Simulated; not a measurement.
ZnTe (I-4m2), the program with PBEsol with spin-orbit coupling, rigid bands: Condition of this run: uniaxial stress zz = -1 GPa (compression positive) (the target of the relaxation). band gap 0.88 eV, N_c = 5.57e17 cm⁻³ and N_v = 5.18e18 cm⁻³ at 300 K, conductivity masses along y (a = (0.00, 3.01, 3.10) Å; b = (3.01, 0.00, 3.10) Å; c = (3.01, 3.01, 0.00) Å) of 0.0840 mₑ (electrons) and 0.366 mₑ (holes). Take k_BT = 0.02585 eV.

Task: What thermal injection velocity √(2k_BT/πm) limits a ballistic channel along the direction named?

Result: 1.86e7 cm/s for electrons and 8.89e6 cm/s for holes, a ratio of √(m_h/m_e) = 2.09, for dilute carriers.

Task: Find the intrinsic carrier density and the intrinsic Fermi level.

Result: n_i = √(N_c N_v) exp(−E_g/2k_BT) = 1.70e18 × exp(−17.02) = 6.9e10 cm⁻³. The level lies (k_BT/2) ln(N_v/N_c) = 29 meV from mid-gap (positive towards the conduction band). Each 0.1 eV added to the gap lowers n_i by a factor of 6.9.

Rigid, parabolic bands with the computed gap; masses take one relaxation time for all states.
